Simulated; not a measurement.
Base system: YN in the rock salt structure (space group Fm-3m, No. 225; a = 4.8198 Å). Axes: x, y, z lie along the cube axes.

Computed with an electronic-structure code, LDA, PAW, cutoff 420 eV, no SOC.

Strains are applied to the cell and any free atomic positions relax.

One change was made to it. Results:

The shortest interatomic distance falls by 0.036 Å, from 2.410 Å to 2.374 Å; the pressure (mean of the normal stresses, compression positive) goes from zero to 2.9 GPa; the energy goes up by 3.9 meV/atom.

Problem. Which of these changes matches the shifts?
A) uniaxial strain ε_zz = −1.50 %
B) uniaxial strain ε_zz = −0.50 %
C) uniaxial strain ε_zz = +1.00 %
D) uniaxial strain ε_zz = −1.00 %

Solution. A, uniaxial strain ε_zz = −1.50 %. For comparison, the energy relative to the base in the other runs: uniaxial strain ε_zz = −0.50 % gives +0.4 meV/atom; uniaxial strain ε_zz = −1.00 % gives +1.7 meV/atom; uniaxial strain ε_zz = +1.00 % gives +1.6 meV/atom.

The mesh was chosen for an insulator and is coarse for the gapless case. No phonon test of stability was made. The final runs are not spin-polarised. Gaps under 0.05 eV, about the width of the smearing, are given as zero.
